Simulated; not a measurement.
Consider GaAs in the zinc blende structure (space group F-43m, No. 216; a = 5.659 Å).

The change: a fraction x = 0.75 of the Ga sites is given to Al, ordered in a cell of 8 atoms (starting symmetry P-4m2) and fully relaxed.

The other end (x = 1) is AlAs in the zinc blende structure (space group F-43m, No. 216): 22.84 Å³/atom, gap 1.34 eV.

Levels (PAW): PBEsol (420 eV, no spin-orbit coupling); PBEsol+SOC (420 eV, noncollinear with spin-orbit coupling).

The geometry is relaxed with PBEsol.

PBEsol band gap: 1.33 eV
PBEsol gap character: indirect, Γ → M
PBEsol width of the top valence band: 2.65 eV
PBEsol valence-band top at Γ: 0.00, 0.00, -0.02 eV

### Question
What does PBEsol+SOC give at this geometry for the band gap, gap character, width of the top valence band and valence-band top at Γ?

### Answer
The band gap shrinks by 0.10 eV (1.33 eV → 1.23 eV); the gap character (in this cell's own zone, which can be folded) is still indirect, Γ → M; the width of the top valence band goes up by 0.08 eV to 2.73 eV; the valence-band top at Γ (three highest Kramers pairs, from the VBM) goes from 0.00, 0.00, -0.02 eV to 0.00, -0.01, -0.32 eV.

Single points use the geometry relaxed with PBEsol. Differences between runs with and without spin-orbit coupling are approximate. These are small ordered cells, not random alloys; other orderings at the same x differ. No phonon test of stability was made. k-point labels follow each cell's own Brillouin zone.
